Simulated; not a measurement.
Where the default PAW files enter, the runs use the earlier of the program's two default sets.

By PBEsol, the system below comes out a metal.

Input:

```
Nb
1.0
    4.69184     0.00000     0.00000
   -2.34592     4.06325     0.00000
    2.34592     1.35442     0.95772
Nb
1
Direct
  0.00000   0.00000   0.00000
```

Space group of this cell: Im-3m, bcc (W type). The cell is taken as given; by PBEsol its mean pressure is -7.0 GPa.

Computed with PBEsol (plane waves, PAW).

The current runs along the normal of the first two printed vectors; no spin-orbit coupling. Scaled by the factor s: all lengths (ions clamped). The meshes follow the cell: 60×60×60 and 24×24 across at s = 0.98, 58×58×58 and 24×24 across at s = 1.00, 58×58×58 and 24×24 across at s = 1.02.

| s | mean pressure (GPa) | ballistic conductance per area (both spins) (× 10¹⁵ S/m²) |
|---|---|---|
| 0.98 | 3.6 | ? |
| 1.00 | -7.0 | 1.86 |
| 1.02 | -15.3 | 1.76 |

Question: Take the slope of the ballistic conductance per area (both spins) against ln s from the two given rows, extrapolate to s = 0.98, and say what the run there gives.

Answer: Slope = (1.76 − 1.86) / ln 1.02 = -5.05 × 10¹⁵ S/m². The line gives 1.86 + (-5.05) × ln 0.98 = 1.96 × 10¹⁵ S/m². The run gives 1.95 × 10¹⁵ S/m², which agrees with the line within the rounding of the rows.
